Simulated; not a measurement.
Start from MoSe2 in the 2H-MoS2 type structure (space group P6_3/mmc, No. 194; a = 3.2277 Å, c = 12.3469 Å; layered, stacked along the Cartesian z axis).

All numbers come from PBEsol-D3(BJ) (PAW, spin-orbit coupling left out).

One change was made to it. Results:

| quantity | base | after |
|---|---|---|
| band gap | 0.54 eV | 0.52 eV |
| volume per atom | 18.57 Å³ | 16.33 Å³ |

### Question
Which change produced these results?
A. Se → S
B. Mo → B
C. Se → Ge

### Answer
A, Se → S. For comparison, the band gap in the other runs: Se → Ge gives zero; Mo → B gives zero.

Stability against distortions was not tested. As relaxed here, MoGe2 and BSe2 are hypothetical phases, not in the database extracts checked. The final runs are not spin-polarised. MoGe2 has a high density of states at the Fermi level and may be magnetic at this level.
